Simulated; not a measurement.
Base system: CdSe in the zinc blende structure (space group F-43m, No. 216; a = 6.1964 Å). Axes: x, y, z lie along the cube axes.

All numbers come from Kohn–Sham DFT with the PBE functional, run with PAW and 420 eV plane waves, scalar-relativistic without spin-orbit coupling.

Strains are applied to the cell and any free atomic positions relax; under biaxial strain the out-of-plane vector relaxes too.

One change was made to it. Results:

The band gap decreases by 0.115 eV to 0.38 eV; the electron mass changes from 0.052 mₑ (at Γ) to 0.043 mₑ out of plane, 0.053 mₑ in plane (at Γ).

Which of these changes matches the shifts?
(A) biaxial strain +3.00 %, plane normal [001], relaxed out of plane
(B) biaxial strain −2.00 %, plane normal [001], relaxed out of plane
(C) biaxial strain −2.50 %, plane normal [001], relaxed out of plane
(D) biaxial strain +2.00 %, plane normal [001], relaxed out of plane

D, biaxial strain +2.00 %, plane normal [001], relaxed out of plane. For comparison, the band gap in the other runs: biaxial strain −2.00 %, plane normal [001], relaxed out of plane gives 0.47 eV; biaxial strain −2.50 %, plane normal [001], relaxed out of plane gives 0.46 eV; biaxial strain +3.00 %, plane normal [001], relaxed out of plane gives 0.33 eV.

Masses are band curvatures over ±0.01 Å⁻¹ around the edge. Semilocal Kohn–Sham gaps tend to fall short of experiment. Whether these cells are dynamically stable was not tested.
